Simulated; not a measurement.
**HgS, carrier doping**

The parent structure is HgS (space group P3_221, No. 154; a = 4.465 Å, c = 9.758 Å; made of chains).

Carriers are added at fixed cell with a uniform background; the Fermi–Dirac width is that of 300 K. The atoms are relaxed from the undoped positions, without a search for other minima. The electron-doped cells don't follow one structural branch: Hg's fractional x goes from 0.769 (undoped) down to 0.727 and 0.687 at 3.0 and 5.0×10^21 cm⁻³, but up to 0.776 and 0.825 at 7.0×10^21 and 1.0×10^22 cm⁻³. Their gaps are thus no smooth function of doping alone.

Method: DFT with PBE, PAW potentials and a 420 eV plane-wave cutoff, without spin-orbit coupling.

Notes on the quantities. Fermi level from band edge: Fermi level relative to the doped band's edge (positive inside the band; to 0.05 eV).

```json
[
 {"case": "undoped", "gap between the host's bands": "1.83 eV", "gap character": "indirect, Γ–A (67 % along) → Γ", "Fermi level from band edge": "–", "largest internal atomic displacement": "–"},
 {"case": "electrons 3.0×10^21 cm⁻³", "gap between the host's bands": "1.28 eV", "gap character": "indirect, k = (0, 0.083, 0.200) in the run's primitive reciprocal basis → Γ", "Fermi level from band edge": "+0.90 eV", "largest internal atomic displacement": "0.187 Å"},
 {"case": "electrons 5.0×10^21 cm⁻³", "gap between the host's bands": "0.72 eV", "gap character": "–", "Fermi level from band edge": "+1.20 eV", "largest internal atomic displacement": "0.369 Å"},
 {"case": "electrons 7.0×10^21 cm⁻³", "gap between the host's bands": "1.22 eV", "gap character": "–", "Fermi level from band edge": "+0.75 eV", "largest internal atomic displacement": "0.228 Å"},
 {"case": "electrons 1.0×10^22 cm⁻³", "gap between the host's bands": "0.40 eV", "gap character": "indirect, A → M", "Fermi level from band edge": "+1.10 eV", "largest internal atomic displacement": "0.352 Å"},
 {"case": "holes 3.0×10^21 cm⁻³", "gap between the host's bands": "1.87 eV", "gap character": "indirect, Γ–A (67 % along) → Γ", "Fermi level from band edge": "+0.15 eV", "largest internal atomic displacement": "0.023 Å"},
 {"case": "holes 5.0×10^21 cm⁻³", "gap between the host's bands": "1.91 eV", "gap character": "indirect, Γ–A (67 % along) → Γ", "Fermi level from band edge": "+0.25 eV", "largest internal atomic displacement": "0.034 Å"},
 {"case": "holes 7.0×10^21 cm⁻³", "gap between the host's bands": "1.95 eV", "gap character": "indirect, Γ–A (67 % along) → Γ", "Fermi level from band edge": "+0.30 eV", "largest internal atomic displacement": "0.043 Å"},
 {"case": "holes 1.0×10^22 cm⁻³", "gap between the host's bands": "1.99 eV", "gap character": "indirect, Γ–A (67 % along) → Γ", "Fermi level from band edge": "+0.35 eV", "largest internal atomic displacement": "0.057 Å"}
]
```

Charged cell with a jellium background: band edges are those of the host's band count, energies are not comparable with the neutral cell, and many-body gap narrowing is missing. Spin-orbit coupling, missing from the scalar runs, can matter with Hg. Whether these cells are dynamically stable was not tested. No dispersion term is included, though the crystal is made of layers, chains or molecules, so its spacings can come out too wide.
